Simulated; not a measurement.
Start of a relaxation of Y-slab on GaSe (a run towards one local minimum of the spacing) (facing Y atop Se, held by symmetry; layers strained to one cell):

```xyz
8
Lattice="3.7709 0.0000 0.0000 -1.8855 3.2657 0.0000 0.0000 0.0000 34.1300" Properties=species:S:1:pos:R:3 pbc="T T T"
Se     1.8855     1.0886     9.0000
Ga     0.0000     2.1771    10.1700
Ga     0.0000     2.1771    12.6300
Se     1.8855     1.0886    13.8000
Y      1.8855     1.0886    16.7000
Y      0.0000     0.0000    19.5100
Y      1.8855     1.0886    22.3200
Y      0.0000     0.0000    25.1300
```

Computed with PBE+D3(BJ) (plane waves to 420 eV, PAW). No spin–orbit coupling. Its k-point mesh 15×15×1, Fermi–Dirac width 0.05 eV. A dipole correction is on.

Held fixed: the whole cell; x and y of atoms 7, 8 are held; free forces relaxed under 0.012 eV/Å.

Question: What does it relax into, and how much energy is released?

Answer: The energy falls by 0.049 eV, and the end has space group P3m1, which the start had and the run cannot lower; the largest move of an atom within the cell is 0.152 Å (Y8).

```xyz
8
Lattice="3.7709 0.0000 0.0000 -1.8855 3.2657 0.0000 0.0000 0.0000 34.1300" Properties=species:S:1:pos:R:3 pbc="T T T"
Se     1.8855     1.0886     8.9794
Ga     0.0000     2.1771    10.1611
Ga     0.0000     2.1771    12.6402
Se     1.8855     1.0886    13.8972
Y      1.8855     1.0886    16.7813
Y      0.0000     0.0000    19.5283
Y      1.8855     1.0886    22.2942
Y      0.0000     0.0000    24.9784
```
